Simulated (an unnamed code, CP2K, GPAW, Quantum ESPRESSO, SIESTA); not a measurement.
**One structure in several programs: WSe2 (P6_3/mmc, 6 atoms in the cell)**

Relaxation of cell and atoms.

```
CELL_PARAMETERS angstrom
      3.32259     0.00000     0.00000
     -1.66129     2.87744     0.00000
      0.00000     0.00000    13.74818
ATOMIC_POSITIONS crystal
  W  0.66667 0.33333 0.75000
  W  0.33333 0.66667 0.25000
  Se 0.33333 0.66667 0.87100
  Se 0.66667 0.33333 0.12900
  Se 0.66667 0.33333 0.37100
  Se 0.33333 0.66667 0.62900
```

Shared settings, as the unnamed code writes them: kpoints.mp_grid.grid = 6 6 2; scf.occupations.method = fixed. Potentials and cutoffs stand in the table.

| code | model | final volume (Å³/atom) | gap on the mesh (eV) | cutoff |
|---|---|---|---|---|
| GPAW | PBE, GPAW PAW datasets PBE (gpaw-data 1.0.1) | 23.62 | 1.434 | 550 eV |
| CP2K | PBE, GPW, DZVP-MOLOPT-SR-GTH basis, GTH-PBE potentials (GTH_POTENTIALS) | 23.51 | 1.448 | grid 500 Ry |
| Quantum ESPRESSO | PBE, GBRV 1.5 ultrasoft (PBE) pseudopotentials | 21.59 | 1.187 | 40 Ry |
| SIESTA | GGA PBE, numerical atomic orbitals DZP, PseudoDojo PBE standard norm-conserving potentials (rewritten from UPF to PSML) | 22.13 | 1.216 | grid 350 Ry |
| unnamed code | PBE, PAW files | 23.81 | 1.445 | 420 eV |

Gaps are read on the mesh.

On the unnamed code's run: spin-orbit coupling is off.

The spread over the programs that give each value: final volume within 2.22 Å³/atom; gap on the mesh within 0.261 eV. WSe2 is layered, and PBE without a dispersion correction, as run here, barely binds the layers. The spacing between them is therefore very soft, and small leftover or finite-basis stresses can shift it and the volume a lot. These volumes are no guide to the real crystal's. Each gap belongs to that program's own relaxed cell, so the gaps' spread includes the effect of the different geometries.

CP2K and SIESTA use small atom-centred bases, whose incompleteness enters pressures, forces and empty levels differently from a plane-wave cutoff. The programs treat the finite-basis stress differently while the cell relaxes: the unnamed code adds an estimate of it.

The starting cell comes from a database of computed structures (which also holds hypothetical and non-ambient phases and stackings), without a prior relaxation at this level. Its lattice was rescaled by a random factor within 2.5 % of one.

Keys are those of the unnamed code.
